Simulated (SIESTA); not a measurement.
## Converging the k-point mesh at a smearing width of 0.02 eV: Be (P-3m1, 2 atoms in the cell)

```yaml
crystal:
  lattice:
    - [1.13928, -1.97328, 0.00000]
    - [1.13928, 1.97328, 0.00000]
    - [0.00000, 0.00000, 3.56210]
  atoms:
    - { symbol: Be, position: [0.33333, 0.66667, 0.26404] }
    - { symbol: Be, position: [0.66667, 0.33333, 0.75000] }
```

Method: GGA PBE, numerical atomic orbitals DZP, PseudoDojo PBE standard norm-conserving potentials (rewritten from UPF to PSML) in SIESTA 5.4.2.

Base settings: XC.functional = GGA; XC.authors = PBE; potentials = PseudoDojo PBE standard; PAO.BasisSize = DZP; PAO.EnergyShift = 0.005 Ry; MeshCutoff = 300 Ry; kgrid.MonkhorstPack = 14 14 8; OccupationFunction = FD; ElectronicTemperature = 1160.45 K; PAO.Polarization.NonPerturbative = true.

In this ladder: ElectronicTemperature = 232.09 K.

Only quantities that move along the ladder and can be compared are tabulated.

Core times come from one kind of shared machine, to one figure; runs under 30 s give none.

The starting cell has typed, rounded lattice constants, without a prior relaxation at this level. Its lattice was rescaled by up to half a per cent. One atom was moved a little off its site on purpose. Values carry the incompleteness of an atom-centred basis.

| kgrid.MonkhorstPack | free energy less the last step's (meV/atom) | pressure (GPa) | largest difference of a force vector from the last step's (eV/Å) | core time / last (rough) |
|---|---|---|---|---|
| 6 6 3 | 47.91 | 0.11 | 0.034 | – |
| 7 7 4 | 63.71 | -0.04 | 0.015 | – |
| 8 8 5 | 9.47 | -0.17 | 0.006 | – |
| 10 10 6 | 11.55 | 0.00 | 0.011 | – |
| 12 12 7 | -5.00 | -0.47 | 0.007 | – |
| 15 15 8 | 1.41 | -0.45 | 0.002 | – |
| 18 18 10 | 2.09 | -0.43 | 0.002 | 0.4 |
| 22 22 12 | -0.14 | -0.43 | 0.001 | 0.5 |
| 26 26 15 | -1.24 | -0.41 | 0.002 | 0.9 |
| 32 32 18 | 0.00 | -0.43 | 0.000 | 1 |

Coarsest kgrid.MonkhorstPack that holds the free energy within 1 meV/atom: not settled: the last two steps still differ by 1.2 meV/atom, over half the tolerance, so the ladder does not show it.

Coarsest kgrid.MonkhorstPack that holds the pressure within 0.2 GPa of the last step, with all finer ones: 12 12 7; the step before is off by 0.43 GPa.

Coarsest kgrid.MonkhorstPack that holds the forces within 0.01 eV/Å of the last step, with all finer ones: 12 12 7; the step before is off by 0.011 eV/Å.
